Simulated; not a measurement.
**Several settings converged on AlN (P6_3mc, 4 atoms in the cell)**

```yaml
crystal:
  lattice:
    - [1.54723, -2.67987, 0.00000]
    - [1.54723, 2.67987, 0.00000]
    - [0.00000, 0.00000, 4.95510]
  atoms:
    - { symbol: Al, position: [0.66667, 0.33333, 0.50000] }
    - { symbol: Al, position: [0.33333, 0.66667, 0.00000] }
    - { symbol: N, position: [0.66667, 0.33333, 0.88200] }
    - { symbol: N, position: [0.33333, 0.66667, 0.38200] }
```

Base method: PBE (plane waves, PAW).

Base settings: basis.ecutwfc = 420 eV; kpoints.mp_grid.grid = 9 9 5; hamiltonian.xc = pbe; hamiltonian.pseudopotentials = {kind: paw} (the program's default PAW files); scf.occupations.method = fermi_dirac; scf.occupations.width = 0.05 eV.

The count of work is k-points × plane waves × bands × iterations; it is no time. Core times come from one kind of shared machine, to one figure; runs under 30 s give none.

**Zone-centre phonons against the mesh**

In this ladder: scf.occupations.method = fixed; scf.occupations.width = default; phonons.method = dfpt; phonons.dielectric = true; phonons.rigid_motions = translations.

Frequencies are those of the unrelaxed cell, without the LO-TO term of polar crystals.

Only quantities that move along the ladder and can be compared are tabulated.

| kpoints.mp_grid.grid | highest zone-centre frequency (cm⁻¹) | lowest optical frequency (cm⁻¹) | core time / last (rough) |
|---|---|---|---|
| 3 3 2 | 728.1 | 238.7 | – |
| 4 4 2 | 731.7 | 236.7 | – |
| 5 5 3 | 732.5 | 236.0 | – |
| 6 6 4 | 732.5 | 236.1 | – |
| 8 8 4 | 732.6 | 236.1 | 0.06 |
| 12 12 7 | 732.6 | 236.1 | 0.2 |
| 14 14 8 | 732.6 | 236.1 | 0.2 |
| 18 18 10 | 732.6 | 236.1 | 0.5 |
| 22 22 12 | 732.6 | 236.1 | 1 |

Coarsest kpoints.mp_grid.grid that holds the highest zone-centre frequency within 2 cm⁻¹ of the last step, with all finer ones: 4 4 2; the step before is off by 4.5 cm⁻¹.

Coarsest kpoints.mp_grid.grid that holds the lowest optical frequency within 2 cm⁻¹ of the last step, with all finer ones: 4 4 2; the step before is off by 2.6 cm⁻¹.

**The size of the supercell around a displaced atom**

On AlN (P6_3mc, 4 atoms in the cell), and larger cells.

Steps: 1 x 1 x 1 supercell, one Al atom moved by 0.02 angstrom along z; 2 x 1 x 1 supercell, one Al atom moved by 0.02 angstrom along z; and so on, with the mesh thinned in proportion.

Only quantities that move along the ladder and can be compared are tabulated.

```csv
atoms,largest change of a force by the displacement (eV/Å),count of work / last,core time / last (rough)
4,0.4535,0.011,–
8,0.4157,0.10,–
16,0.3964,0.070,–
32,0.4293,0.18,–
48,0.4239,0.76,0.6
72,0.4210,0.52,0.4
108,0.4237,1.0,1
```

Smallest size that holds the largest change of a force by the displacement within 0.005 eV/Å: not settled: the last two steps still differ by 0.0027 eV/Å, over half the tolerance, so the ladder does not show it.

On the base run: the starting cell has typed, rounded lattice constants, without a prior relaxation at this level. Its lattice was rescaled by up to half a per cent. In the base run, with a pressure of about 7 GPa the cell is away from its equilibrium volume at this level.

Keys are those of the program.
